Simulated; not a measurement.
**Response to strain in C**

Start from C (space group P-3m1, No. 164; a = 2.4554 Å, c = 24.1253 Å; a cell from a computed database, its experimental status unchecked; two graphene layers in AB stacking, with vacuum along the Cartesian z axis).

Strains are applied to the cell and any free atomic positions relax. Along z the strain only changes the vacuum, since the layers are free to keep their spacing, so the energies measure the in-plane strain of the bilayer.

Level of theory: r2SCAN+rVV10, spin-orbit coupling left out.

Notes on the quantities. energy relative to the base: free energy F.

| isotropic strain (%) | energy relative to the base (meV/atom) |
|---|---|
| -1.89 | 26.4 |
| 0 | 0.0 |
| 0.57 | 2.3 |
| 1.49 | ? |
| 2.05 | 28.1 |

Fit ΔE = Aε² + Bε³ (ε in %) to the rows shown and predict the withheld row.

Least squares on the printed values gives A = 7.05 and B = -0.18 meV/atom (largest residual 0.0 meV/atom); this predicts 15.1 meV/atom, and the run gives 15.1 meV/atom, in agreement.

The bilayer has no gap in these runs, which use a 15 × 15 × 2 k-mesh. No phonon test of stability was made. This is not the structure that C has at room temperature and ambient pressure.
